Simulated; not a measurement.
Consider the following.

```xyz
3
Lattice="3.7040 0.0000 0.0000 -1.8520 3.2078 0.0000 0.0000 0.0000 5.6070" Properties=species:S:1:pos:R:3 pbc="T T T"
Sn     0.0000     0.0000     0.0000
Se     0.0000     2.1385     1.6072
Se     1.8520     1.0693     3.9998
```

No spin polarisation.

Method: DFT with PBEsol-D3(BJ), PAW potentials and a 420 eV plane-wave cutoff, spin-orbit coupling left out, earlier PAW set. Settings: 10×10×6 k-points, 0.05 eV Fermi–Dirac smearing.

Q: Estimate the band gap.

A: Zero.

Q: What is the computed space group?

A: P-3m1 (No. 164).

Q: Estimate the pressure (mean of the normal stresses, compression positive).

A: 4.2 GPa.

The mesh was chosen for an insulator and is coarse for the gapless case. The cells carry an imposed strain or load. Whether these cells are dynamically stable was not tested. All final runs are without spin polarisation. The cell was made from SnSe$_{2}$ in the CdI2 type structure (space group P-3m1, No. 164; layered, stacked along the Cartesian z axis) by this change: isotropic strain −2.36 %. The zero or small gap of SnSe2 can change with the level of theory.
